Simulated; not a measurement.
Cubic perovskite RbZnF₃ was calculated with PBE (PAW).

Numerical settings: plane-wave cutoff 520 eV, 8×8×8 k mesh, Fermi–Dirac smearing 0.01 eV, scalar-relativistic PAW data made under PBE.

Cell (relaxed at this level):

```
RbZnF3
1.0
    4.18767     0.00000     0.00000
    0.00000     4.18767     0.00000
    0.00000     0.00000     4.18767
Rb Zn F
1 1 3
Cartesian
  0.00000   0.00000   0.00000
  2.09384   2.09384   2.09384
  2.09384   0.00000   2.09384
  0.00000   2.09384   2.09384
  2.09384   2.09384   0.00000
```

Q: What does this level give for the bulk modulus B0, band gap, smallest direct gap on the k points sampled and pressure derivative B′ of the bulk modulus?

A: 
- bulk modulus B0: 67.9 GPa
- band gap: 3.70 eV
- smallest direct gap on the k points sampled: 4.86 eV
- pressure derivative B′ of the bulk modulus: 4.7

Spin–orbit coupling is not included.

The program is a code for electronic structure.
